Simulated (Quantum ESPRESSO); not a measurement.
Output of a Quantum ESPRESSO run (abridged):

```
     G-vector sticks info
     --------------------
     sticks:   dense  smooth     PW     G-vecs:    dense   smooth      PW
     Sum        1333    1333    379                31879    31879    5029

     bravais-lattice index     =            2
     lattice parameter (alat)  =       9.7989  a.u.
     unit-cell volume          =     235.2157 (a.u.)^3
     number of atoms/cell      =            3
     number of atomic types    =            2
     number of electrons       =        25.00
     number of Kohn-Sham states=           17
     kinetic-energy cutoff     =     100.0000  Ry
     charge density cutoff     =     400.0000  Ry
     scf convergence threshold =      1.0E-09
     mixing beta               =       0.4000
     number of iterations used =            8  plain     mixing
     Exchange-correlation= PBE
                           (   1   4   3   4   0   0   0)

     crystal axes: (cart. coord. in units of alat)
               a(1) = (  -0.500000   0.000000   0.500000 )
               a(2) = (   0.000000   0.500000   0.500000 )
               a(3) = (  -0.500000   0.500000   0.000000 )

     reciprocal axes: (cart. coord. in units 2 pi/alat)
               b(1) = ( -1.000000 -1.000000  1.000000 )
               b(2) = (  1.000000  1.000000  1.000000 )
               b(3) = ( -1.000000  1.000000 -1.000000 )

     ./Co.upf
     Pseudo is Norm-conserving + core correction, Zval = 17.0
     Using radial grid of 1388 points,  6 beta functions with:

     ./Si.upf
     Pseudo is Norm-conserving + core correction, Zval =  4.0
     Using radial grid of 1510 points,  6 beta functions with:

     atomic species   valence    mass     pseudopotential
     Co               17.00    58.93320     Co( 1.00)
     Si                4.00    28.08500     Si( 1.00)

     48 Sym. Ops., with inversion, found

   Cartesian axes

     site n.     atom                  positions (alat units)
         1        Co     tau(   1) = (   0.0000000   0.0000000   0.0000000  )
         2        Si     tau(   2) = (  -0.7500000   0.7500000   0.7500000  )
         3        Si     tau(   3) = (  -0.2500000   0.2500000   0.2500000  )

     number of k points=    35  Marzari-Vanderbilt smearing, width (Ry)=  0.0147
                       cart. coord. in units 2pi/alat
        k(    1) = (   0.0000000   0.0000000   0.0000000), wk =   0.0027435
        k(    2) = (  -0.1111111   0.1111111  -0.1111111), wk =   0.0219479
        k(    3) = (  -0.2222222   0.2222222  -0.2222222), wk =   0.0219479
   [... 32 lines left out ...]

     Dense  grid:    31879 G-vectors     FFT dimensions: (  45,  45,  45)

     Initial potential from superposition of free atoms

     starting charge      24.9985, renormalised to      25.0000

     Self-consistent Calculation

     iteration #  1     ecut=   100.00 Ry     beta= 0.40
     Davidson diagonalization with overlap
     ethr =  1.00E-02,  avg # of iterations =  4.3

     total energy              =    -322.87808310 Ry
     estimated scf accuracy    <       0.51797983 Ry

     iteration #  2     ecut=   100.00 Ry     beta= 0.40
     Davidson diagonalization with overlap
     ethr =  2.07E-03,  avg # of iterations =  2.5

     total energy              =    -322.90495988 Ry
     estimated scf accuracy    <       1.64123350 Ry

     iteration #  3     ecut=   100.00 Ry     beta= 0.40
     Davidson diagonalization with overlap
     ethr =  2.07E-03,  avg # of iterations =  2.0

     total energy              =    -323.07727401 Ry
     estimated scf accuracy    <       0.02179255 Ry

   [... 6 blocks of this kind left out ...]

     iteration # 10     ecut=   100.00 Ry     beta= 0.40
     Davidson diagonalization with overlap
     ethr =  2.21E-10,  avg # of iterations =  3.7

     total energy              =    -323.08271830 Ry
     estimated scf accuracy    <       0.00000006 Ry

     iteration # 11     ecut=   100.00 Ry     beta= 0.40
     Davidson diagonalization with overlap
     ethr =  2.21E-10,  avg # of iterations =  2.0

     End of self-consistent calculation

          k = 0.0000 0.0000 0.0000 (  3943 PWs)   bands (ev):

   -80.2461 -43.5766 -43.5766 -43.5766   0.7770  10.1415  10.1415  10.1415
    12.4536  12.4536  16.4322  18.1464  18.1464  18.1464  18.5120  18.5120
    18.5120

          k =-0.1111 0.1111-0.1111 (  3927 PWs)   bands (ev):

   -80.2461 -43.5771 -43.5767 -43.5767   0.9788   9.7325  10.2130  10.2130
    12.3933  12.3933  15.8297  17.0005  17.2733  17.2733  19.4617  19.4620
    20.1675

   [... 33 blocks of this kind left out ...]

     the Fermi energy is    14.6554 ev

!    total energy              =    -323.08271831 Ry
     estimated scf accuracy    <          9.3E-10 Ry
     smearing contrib. (-TS)   =       0.00009337 Ry
     internal energy E=F+TS    =    -323.08281168 Ry

     The total energy is F=E-TS. E is the sum of the following terms:
     one-electron contribution =    -199.69819348 Ry
     hartree contribution      =     115.41292248 Ry
     xc contribution           =     -62.78326665 Ry
     ewald contribution        =    -176.01427404 Ry

     convergence has been achieved in  11 iterations

     Forces acting on atoms (cartesian axes, Ry/au):

     atom    1 type  1   force =     0.00000000    0.00000000   -0.00000000
   [... zero for the other atoms too ...]

     Total force =     0.000000     Total SCF correction =     0.000000

          total   stress  (Ry/bohr**3)                   (kbar)     P=      223.47
   0.00151912  -0.00000000   0.00000000          223.47       -0.00        0.00
   0.00000000   0.00151912   0.00000000            0.00      223.47        0.00
  -0.00000000   0.00000000   0.00151912           -0.00        0.00      223.47

   JOB DONE.
```

### Question
What input produced this log?

### Answer
Other spellings and defaults could give the same log, and not every line can be read from it. The input that was run (DFT, PBE, plane waves, PseudoDojo standard norm-conserving (PBE) pseudopotentials):

```fortran
&CONTROL
    calculation = 'scf',
    prefix = 'run',
    outdir = './tmp',
    pseudo_dir = './',
    tprnfor = .true.,
    tstress = .true.,
/
&SYSTEM
    ibrav = 2,
    celldm(1) = 9.798857345,
    nat = 3,
    ntyp = 2,
    ecutwfc = 100,
    occupations = 'smearing',
    smearing = 'cold',
    degauss = 0.0147,
/
&ELECTRONS
    conv_thr = 1.0d-9,
    mixing_beta = 0.4,
/
ATOMIC_SPECIES
Co    58.9332  Co.upf
Si    28.0850  Si.upf
ATOMIC_POSITIONS {angstrom}
Co    0.000000000    0.000000000    0.000000000
Si   -3.888999000    3.888999000    3.888999000
Si   -1.296333000    1.296333000    1.296333000
K_POINTS {automatic}
9 9 9  0 0 0
```

The starting cell comes from a database of computed structures (which also holds hypothetical and non-ambient phases and stackings), without a prior relaxation at this level. Its lattice was rescaled by a random factor within 2.5 % of one. Spin polarisation is off. With a pressure of about 22 GPa the cell is away from its equilibrium volume at this level.
